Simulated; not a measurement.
**Worked sum: energy of one form of RuTe over another**

Consider the energy of one form of RuTe over another. The value is E(A) − E(B), in meV per atom.

A: RuTe (rock salt, Fm-3m), 2 atoms in the cell; this is a structure built by hand that this text hasn't matched to a measured one; metallic (partly filled levels) with PBE; spin state with PBE: run without spin.
```yaml
crystal:
  lattice:
    - [0.00000, 2.72149, 2.72149]
    - [2.72149, 0.00000, 2.72149]
    - [2.72149, 2.72149, 0.00000]
  atoms:
    - { symbol: Ru, position: [0.00000, 0.00000, 0.00000] }
    - { symbol: Te, position: [0.50000, 0.50000, 0.50000] }
```

B: RuTe (Pmma), 4 atoms in the cell; this is a structure built by hand that this text hasn't matched to a measured one; metallic (partly filled levels) with PBE; spin state with PBE: run without spin.
```yaml
crystal:
  lattice:
    - [0.00000, -3.17865, 0.00000]
    - [-4.50766, 0.00000, 0.00000]
    - [0.00000, 0.00000, -5.94009]
  atoms:
    - { symbol: Ru, position: [0.00000, 0.75000, 0.13824] }
    - { symbol: Ru, position: [0.00000, 0.25000, 0.86176] }
    - { symbol: Te, position: [0.50000, 0.75000, 0.76979] }
    - { symbol: Te, position: [0.50000, 0.25000, 0.23021] }
```

The program with PAW potentials; structures come from PBE relaxations, nuclei static, no net charge. The program runs with its default PAW set. Other levels take these structures. The lattices are those relaxed with PBE, so at other levels the solids can be strained, which adds to the spread. A dispersion term (D3(BJ), or D4 for r2SCAN) was computed beside these levels and is taken off wherever the name lacks it. The runs are scalar-relativistic, without spin-orbit coupling. The d electrons get no Hubbard U. No phonons were computed, so the higher form may be unstable once its symmetry is let go.

Total energies of the cells in eV, at zero smearing width. They compare only within one column; the weights balance every element.

| cell | atoms | weight | PBE | PBE+D3(BJ) |
|---|---|---|---|---|
| A: RuTe (rock salt) | 2 | +2 | -12857.64334 | -12858.77162 |
| B: RuTe (Pmma) | 4 | −1 | -25715.87671 | -25717.97855 |

PBE: 2 × (-12857.64334) − (-25715.87671) = 0.590 eV; dividing by 4 atoms gives 148 meV/atom.

PBE+D3(BJ): 2 × (-12858.77162) − (-25717.97855) = 0.435 eV; dividing by 4 atoms gives 109 meV/atom.

What follows from the PBE value: Against the thermal energy at 300 K, k_BT = 25.9 meV, the difference of 147.5 meV per atom is 5.7 k_BT. To turn the order at 1000 K, where k_BT = 86.2 meV, the higher one would need 1.7 k_B per atom more entropy.
